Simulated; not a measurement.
A structure of C/BN (001) superlattice on BN, mixed-anion interfaces in a 1x2 pattern off equilibrium:

```yaml
crystal:
  lattice:
    - [2.56304, 0.00000, 0.00000]
    - [0.00000, 5.12608, 0.00000]
    - [0.00000, 0.00000, 21.44266]
  atoms:
    - { symbol: N, position: [0.50000, 0.00000, 0.00000] }
    - { symbol: C, position: [0.50000, 0.50000, 0.00000] }
    - { symbol: C, position: [0.50000, 0.25000, 0.04107] }
    - { symbol: C, position: [0.50000, 0.75000, 0.04107] }
    - { symbol: C, position: [0.00000, 0.25000, 0.08215] }
    - { symbol: C, position: [0.00000, 0.75000, 0.08215] }
    - { symbol: C, position: [0.00000, 0.00000, 0.12322] }
    - { symbol: C, position: [0.00000, 0.50000, 0.12322] }
    - { symbol: C, position: [0.50000, 0.00000, 0.16429] }
    - { symbol: C, position: [0.50000, 0.50000, 0.16429] }
    - { symbol: C, position: [0.50000, 0.25000, 0.20536] }
    - { symbol: C, position: [0.50000, 0.75000, 0.20536] }
    - { symbol: C, position: [0.00000, 0.25000, 0.24644] }
    - { symbol: C, position: [0.00000, 0.75000, 0.24644] }
    - { symbol: C, position: [0.00000, 0.00000, 0.28751] }
    - { symbol: C, position: [0.00000, 0.50000, 0.28751] }
    - { symbol: C, position: [0.50000, 0.00000, 0.32858] }
    - { symbol: C, position: [0.50000, 0.50000, 0.32858] }
    - { symbol: C, position: [0.50000, 0.25000, 0.36966] }
    - { symbol: C, position: [0.50000, 0.75000, 0.36966] }
    - { symbol: C, position: [0.00000, 0.25000, 0.41073] }
    - { symbol: C, position: [0.00000, 0.75000, 0.41073] }
    - { symbol: C, position: [0.00000, 0.00000, 0.45180] }
    - { symbol: C, position: [0.00000, 0.50000, 0.45180] }
    - { symbol: N, position: [0.50000, 0.00000, 0.49287] }
    - { symbol: C, position: [0.50000, 0.50000, 0.49287] }
    - { symbol: B, position: [0.50000, 0.25000, 0.53514] }
    - { symbol: B, position: [0.50000, 0.75000, 0.53514] }
    - { symbol: N, position: [0.00000, 0.25000, 0.57740] }
    - { symbol: N, position: [0.00000, 0.75000, 0.57740] }
    - { symbol: B, position: [0.00000, 0.00000, 0.61966] }
    - { symbol: B, position: [0.00000, 0.50000, 0.61966] }
    - { symbol: N, position: [0.50000, 0.00000, 0.66192] }
    - { symbol: N, position: [0.50000, 0.50000, 0.66192] }
    - { symbol: B, position: [0.50000, 0.25000, 0.70418] }
    - { symbol: B, position: [0.50000, 0.75000, 0.70418] }
    - { symbol: N, position: [0.00000, 0.25000, 0.74644] }
    - { symbol: N, position: [0.00000, 0.75000, 0.74644] }
    - { symbol: B, position: [0.00000, 0.00000, 0.78870] }
    - { symbol: B, position: [0.00000, 0.50000, 0.78870] }
    - { symbol: N, position: [0.50000, 0.00000, 0.83096] }
    - { symbol: N, position: [0.50000, 0.50000, 0.83096] }
    - { symbol: B, position: [0.50000, 0.25000, 0.87322] }
    - { symbol: B, position: [0.50000, 0.75000, 0.87322] }
    - { symbol: N, position: [0.00000, 0.25000, 0.91548] }
    - { symbol: N, position: [0.00000, 0.75000, 0.91548] }
    - { symbol: B, position: [0.00000, 0.00000, 0.95774] }
    - { symbol: B, position: [0.00000, 0.50000, 0.95774] }
```

These are PBE (plane waves to 420 eV, PAW) values and carry that method's errors. No spin–orbit coupling. Its k-point mesh 9×5×1, Fermi–Dirac width 0.01 eV.

Question: What forces act on the atoms (eV/Å, in the order given), and what is the pressure?

Answer: 
```json
[
 {"atom": "N1", "Fx": "0.000", "Fy": "0.000", "Fz": "0.827"},
 {"atom": "C2", "Fx": "0.000", "Fy": "0.000", "Fz": "0.093"},
 {"atom": "C3", "Fx": "0.000", "Fy": "0.794", "Fz": "0.148"},
 {"atom": "C4", "Fx": "0.000", "Fy": "-0.794", "Fz": "0.148"},
 {"atom": "C5", "Fx": "0.000", "Fy": "-0.875", "Fz": "-0.150"},
 {"atom": "C6", "Fx": "0.000", "Fy": "0.875", "Fz": "-0.150"},
 {"atom": "C7", "Fx": "0.000", "Fy": "0.000", "Fz": "0.249"},
 {"atom": "C8", "Fx": "0.000", "Fy": "0.000", "Fz": "-0.280"},
 {"atom": "C9", "Fx": "0.000", "Fy": "0.000", "Fz": "0.043"},
 {"atom": "C10", "Fx": "0.000", "Fy": "0.000", "Fz": "-0.024"},
 {"atom": "C11", "Fx": "0.000", "Fy": "-0.022", "Fz": "0.000"},
 {"atom": "C12", "Fx": "0.000", "Fy": "0.022", "Fz": "0.000"},
 {"atom": "C13", "Fx": "0.000", "Fy": "0.009", "Fz": "0.000"},
 {"atom": "C14", "Fx": "0.000", "Fy": "-0.009", "Fz": "0.000"},
 {"atom": "C15", "Fx": "0.000", "Fy": "0.000", "Fz": "-0.030"},
 {"atom": "C16", "Fx": "0.000", "Fy": "0.000", "Fz": "0.029"},
 {"atom": "C17", "Fx": "0.000", "Fy": "0.000", "Fz": "-0.166"},
 {"atom": "C18", "Fx": "0.000", "Fy": "0.000", "Fz": "0.152"},
 {"atom": "C19", "Fx": "0.000", "Fy": "-0.473", "Fz": "0.018"},
 {"atom": "C20", "Fx": "0.000", "Fy": "0.473", "Fz": "0.018"},
 {"atom": "C21", "Fx": "0.000", "Fy": "0.339", "Fz": "0.179"},
 {"atom": "C22", "Fx": "0.000", "Fy": "-0.339", "Fz": "0.179"},
 {"atom": "C23", "Fx": "0.000", "Fy": "0.000", "Fz": "-0.716"},
 {"atom": "C24", "Fx": "0.000", "Fy": "0.000", "Fz": "0.356"},
 {"atom": "N25", "Fx": "0.000", "Fy": "0.000", "Fz": "0.046"},
 {"atom": "C26", "Fx": "0.000", "Fy": "0.000", "Fz": "-1.090"},
 {"atom": "B27", "Fx": "0.000", "Fy": "0.957", "Fz": "0.881"},
 {"atom": "B28", "Fx": "0.000", "Fy": "-0.957", "Fz": "0.881"},
 {"atom": "N29", "Fx": "0.000", "Fy": "-0.944", "Fz": "0.065"},
 {"atom": "N30", "Fx": "0.000", "Fy": "0.944", "Fz": "0.065"},
 {"atom": "B31", "Fx": "0.000", "Fy": "0.000", "Fz": "0.140"},
 {"atom": "B32", "Fx": "0.000", "Fy": "0.000", "Fz": "-0.167"},
 {"atom": "N33", "Fx": "0.000", "Fy": "0.000", "Fz": "0.089"},
 {"atom": "N34", "Fx": "0.000", "Fy": "0.000", "Fz": "-0.101"},
 {"atom": "B35", "Fx": "0.000", "Fy": "-0.057", "Fz": "0.004"},
 {"atom": "B36", "Fx": "0.000", "Fy": "0.057", "Fz": "0.004"},
 {"atom": "N37", "Fx": "0.000", "Fy": "0.032", "Fz": "-0.002"},
 {"atom": "N38", "Fx": "0.000", "Fy": "-0.032", "Fz": "-0.002"},
 {"atom": "B39", "Fx": "0.000", "Fy": "0.000", "Fz": "0.018"},
 {"atom": "B40", "Fx": "0.000", "Fy": "0.000", "Fz": "-0.018"},
 {"atom": "N41", "Fx": "0.000", "Fy": "0.000", "Fz": "-0.112"},
 {"atom": "N42", "Fx": "0.000", "Fy": "0.000", "Fz": "0.114"},
 {"atom": "B43", "Fx": "0.000", "Fy": "-0.155", "Fz": "0.026"},
 {"atom": "B44", "Fx": "0.000", "Fy": "0.155", "Fz": "0.026"},
 {"atom": "N45", "Fx": "0.000", "Fy": "-0.598", "Fz": "-0.049"},
 {"atom": "N46", "Fx": "0.000", "Fy": "0.598", "Fz": "-0.049"},
 {"atom": "B47", "Fx": "0.000", "Fy": "0.000", "Fz": "-1.539"},
 {"atom": "B48", "Fx": "0.000", "Fy": "0.000", "Fz": "-0.153"}
]
```

Pressure: -1.83 GPa.
